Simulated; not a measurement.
Structures of equal composition on the (111)A surface of zinc-blende InP (In plane on top): 2x2 O adatom at H3; 2x2 O adatom at T4. The slabs share one bottom face, and each structure is named by its start. These are constructed structures in small cells; real faces may alloy, dewet or reconstruct in larger ones, and not all known structures of the face are among them. Slabs of about 15 Å with all that they carry, Fermi-Dirac smearing of 0.025 eV. Bottom of the slabs: H caps. Relaxed from the named starts with such symmetry as they have, on meshes of like density; energies extrapolated to zero smearing; no spin-orbit coupling, no U. Spin-polarised runs, if any, are marked in brackets, and their order is one that fits the cell; the others ran without spin.

Host crystal: zinc-blende InP, with a band gap (PBE, scalar-relativistic without spin-orbit coupling).

Method: r2SCAN, at the PBE geometry (plane waves to 500 eV, PAW).

### Question
Rank these by energy per 1x1 cell (lowest first), as r2SCAN, at the PBE geometry gives it.

### Answer
2x2 O adatom at H3 (0.000 eV [spin, 1.0 μB a cell], gap 0.46 eV on the mesh), 2x2 O adatom at T4 (0.035 eV [spin, 1.0 μB a cell], a narrow gap of 0.20 eV by band count)
